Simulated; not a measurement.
A structure of beta tin (1 1 0) on 3C silicon carbide (1 1 0) (film strained to the substrate, started from cuts of the bulks and a machine-learned relaxation; slabs C20Si20 and Sn12, which can lie off the formulas) off equilibrium:

```yaml
crystal:
  lattice:
    - [3.09713, 0.00000, -0.00273]
    - [3.09713, 8.76000, -0.05110]
    - [0.49050, 0.93303, 28.97151]
  atoms:
    - { symbol: C, position: [0.15021, 0.08952, 0.03824] }
    - { symbol: C, position: [0.66363, 0.58310, 0.03816] }
    - { symbol: C, position: [0.39997, 0.33440, 0.09447] }
    - { symbol: C, position: [0.90010, 0.83522, 0.09314] }
    - { symbol: C, position: [0.14795, 0.07875, 0.14611] }
    - { symbol: C, position: [0.64705, 0.57974, 0.14620] }
    - { symbol: C, position: [0.39225, 0.32604, 0.20028] }
    - { symbol: C, position: [0.89223, 0.82605, 0.19992] }
    - { symbol: C, position: [0.13869, 0.07168, 0.25331] }
    - { symbol: C, position: [0.63816, 0.57217, 0.25334] }
    - { symbol: C, position: [0.38507, 0.31747, 0.30694] }
    - { symbol: C, position: [0.88479, 0.81781, 0.30674] }
    - { symbol: C, position: [0.13125, 0.06337, 0.36030] }
    - { symbol: C, position: [0.63190, 0.56279, 0.36006] }
    - { symbol: C, position: [0.37960, 0.30712, 0.41428] }
    - { symbol: C, position: [0.87759, 0.80867, 0.41367] }
    - { symbol: C, position: [0.12717, 0.05504, 0.46702] }
    - { symbol: C, position: [0.62234, 0.55415, 0.46598] }
    - { symbol: C, position: [0.34782, 0.29997, 0.52184] }
    - { symbol: C, position: [0.90078, 0.79496, 0.52091] }
    - { symbol: Si, position: [0.27474, 0.96063, 0.09226] }
    - { symbol: Si, position: [0.77549, 0.45911, 0.09309] }
    - { symbol: Si, position: [0.52742, 0.21154, 0.04189] }
    - { symbol: Si, position: [0.04329, 0.70237, 0.04248] }
    - { symbol: Si, position: [0.26736, 0.95094, 0.19989] }
    - { symbol: Si, position: [0.76703, 0.45131, 0.19996] }
    - { symbol: Si, position: [0.52293, 0.20361, 0.14721] }
    - { symbol: Si, position: [0.02218, 0.70442, 0.14683] }
    - { symbol: Si, position: [0.25978, 0.94279, 0.30685] }
    - { symbol: Si, position: [0.76020, 0.44238, 0.30669] }
    - { symbol: Si, position: [0.51373, 0.19658, 0.25362] }
    - { symbol: Si, position: [0.01330, 0.69700, 0.25343] }
    - { symbol: Si, position: [0.25302, 0.93331, 0.41341] }
    - { symbol: Si, position: [0.75532, 0.43156, 0.41311] }
    - { symbol: Si, position: [0.50640, 0.18821, 0.36048] }
    - { symbol: Si, position: [0.00659, 0.68808, 0.36015] }
    - { symbol: Si, position: [0.27657, 0.91544, 0.51753] }
    - { symbol: Si, position: [0.72117, 0.42405, 0.51879] }
    - { symbol: Si, position: [0.49861, 0.18020, 0.46803] }
    - { symbol: Si, position: [0.99952, 0.67845, 0.46638] }
    - { symbol: Sn, position: [0.26104, 0.62524, 0.58058] }
    - { symbol: Sn, position: [0.46173, 0.15903, 0.58784] }
    - { symbol: Sn, position: [0.50206, 0.88631, 0.65858] }
    - { symbol: Sn, position: [0.45001, 0.38290, 0.66515] }
    - { symbol: Sn, position: [0.91702, 0.10995, 0.73766] }
    - { symbol: Sn, position: [0.84761, 0.62532, 0.73719] }
    - { symbol: Sn, position: [0.86551, 0.37301, 0.81564] }
    - { symbol: Sn, position: [0.87429, 0.86404, 0.81647] }
    - { symbol: Sn, position: [0.41009, 0.64239, 0.89409] }
    - { symbol: Sn, position: [0.45076, 0.14185, 0.89037] }
    - { symbol: Sn, position: [0.29062, 0.95631, 0.97229] }
    - { symbol: Sn, position: [0.29031, 0.42640, 0.97910] }
```

The numbers are results of PBE (plane waves to 420 eV, PAW), not measurements. No spin–orbit coupling; the runs are not spin-polarised. Its k-point mesh 9×3×1, Fermi–Dirac width 0.05 eV.

Question: What forces act on the atoms (eV/Å, in the order given), and what is the pressure?

Answer: 
```json
[
 {"atom": "C1", "Fx": "0.024", "Fy": "0.415", "Fz": "0.611"},
 {"atom": "C2", "Fx": "0.120", "Fy": "0.288", "Fz": "0.583"},
 {"atom": "C3", "Fx": "-0.022", "Fy": "0.003", "Fz": "0.053"},
 {"atom": "C4", "Fx": "0.069", "Fy": "-0.072", "Fz": "-0.147"},
 {"atom": "C5", "Fx": "0.011", "Fy": "0.134", "Fz": "0.201"},
 {"atom": "C6", "Fx": "-0.018", "Fy": "0.159", "Fz": "0.228"},
 {"atom": "C7", "Fx": "0.005", "Fy": "-0.055", "Fz": "0.025"},
 {"atom": "C8", "Fx": "-0.002", "Fy": "-0.008", "Fz": "0.053"},
 {"atom": "C9", "Fx": "0.001", "Fy": "0.004", "Fz": "0.017"},
 {"atom": "C10", "Fx": "0.003", "Fy": "-0.028", "Fz": "-0.024"},
 {"atom": "C11", "Fx": "-0.003", "Fy": "-0.029", "Fz": "0.033"},
 {"atom": "C12", "Fx": "0.001", "Fy": "-0.007", "Fz": "0.055"},
 {"atom": "C13", "Fx": "-0.010", "Fy": "-0.018", "Fz": "-0.087"},
 {"atom": "C14", "Fx": "0.002", "Fy": "-0.026", "Fz": "-0.060"},
 {"atom": "C15", "Fx": "0.057", "Fy": "0.082", "Fz": "-0.296"},
 {"atom": "C16", "Fx": "-0.058", "Fy": "0.108", "Fz": "-0.203"},
 {"atom": "C17", "Fx": "0.026", "Fy": "-0.084", "Fz": "-0.026"},
 {"atom": "C18", "Fx": "0.005", "Fy": "-0.011", "Fz": "-0.292"},
 {"atom": "C19", "Fx": "-0.110", "Fy": "0.266", "Fz": "-0.790"},
 {"atom": "C20", "Fx": "0.060", "Fy": "0.230", "Fz": "-0.416"},
 {"atom": "Si21", "Fx": "-0.039", "Fy": "-0.140", "Fz": "-0.333"},
 {"atom": "Si22", "Fx": "0.022", "Fy": "-0.200", "Fz": "-0.122"},
 {"atom": "Si23", "Fx": "0.075", "Fy": "-0.630", "Fz": "-0.068"},
 {"atom": "Si24", "Fx": "-0.098", "Fy": "0.249", "Fz": "-0.512"},
 {"atom": "Si25", "Fx": "0.005", "Fy": "-0.071", "Fz": "-0.045"},
 {"atom": "Si26", "Fx": "0.003", "Fy": "-0.100", "Fz": "-0.006"},
 {"atom": "Si27", "Fx": "-0.005", "Fy": "0.141", "Fz": "-0.077"},
 {"atom": "Si28", "Fx": "0.011", "Fy": "0.033", "Fz": "-0.149"},
 {"atom": "Si29", "Fx": "-0.001", "Fy": "-0.038", "Fz": "-0.026"},
 {"atom": "Si30", "Fx": "-0.003", "Fy": "0.033", "Fz": "0.011"},
 {"atom": "Si31", "Fx": "0.003", "Fy": "0.046", "Fz": "-0.040"},
 {"atom": "Si32", "Fx": "0.003", "Fy": "-0.019", "Fz": "-0.011"},
 {"atom": "Si33", "Fx": "0.003", "Fy": "0.051", "Fz": "0.092"},
 {"atom": "Si34", "Fx": "0.010", "Fy": "0.214", "Fz": "0.186"},
 {"atom": "Si35", "Fx": "0.004", "Fy": "-0.057", "Fz": "0.025"},
 {"atom": "Si36", "Fx": "-0.010", "Fy": "-0.077", "Fz": "-0.004"},
 {"atom": "Si37", "Fx": "0.091", "Fy": "0.220", "Fz": "0.713"},
 {"atom": "Si38", "Fx": "0.205", "Fy": "-0.418", "Fz": "0.298"},
 {"atom": "Si39", "Fx": "-0.121", "Fy": "-0.138", "Fz": "0.375"},
 {"atom": "Si40", "Fx": "0.139", "Fy": "-0.239", "Fz": "0.307"},
 {"atom": "Sn41", "Fx": "-0.101", "Fy": "0.410", "Fz": "0.654"},
 {"atom": "Sn42", "Fx": "-0.038", "Fy": "-0.468", "Fz": "-0.384"},
 {"atom": "Sn43", "Fx": "-0.073", "Fy": "-0.359", "Fz": "0.201"},
 {"atom": "Sn44", "Fx": "-0.096", "Fy": "0.082", "Fz": "0.252"},
 {"atom": "Sn45", "Fx": "-0.020", "Fy": "0.067", "Fz": "0.000"},
 {"atom": "Sn46", "Fx": "0.048", "Fy": "0.133", "Fz": "0.014"},
 {"atom": "Sn47", "Fx": "-0.016", "Fy": "0.321", "Fz": "-0.021"},
 {"atom": "Sn48", "Fx": "-0.083", "Fy": "0.267", "Fz": "-0.055"},
 {"atom": "Sn49", "Fx": "0.021", "Fy": "-0.326", "Fz": "0.042"},
 {"atom": "Sn50", "Fx": "0.017", "Fy": "-0.036", "Fz": "-0.183"},
 {"atom": "Sn51", "Fx": "0.017", "Fy": "-0.695", "Fz": "0.427"},
 {"atom": "Sn52", "Fx": "-0.134", "Fy": "0.392", "Fz": "-1.077"}
]
```

Pressure: -0.41 GPa.
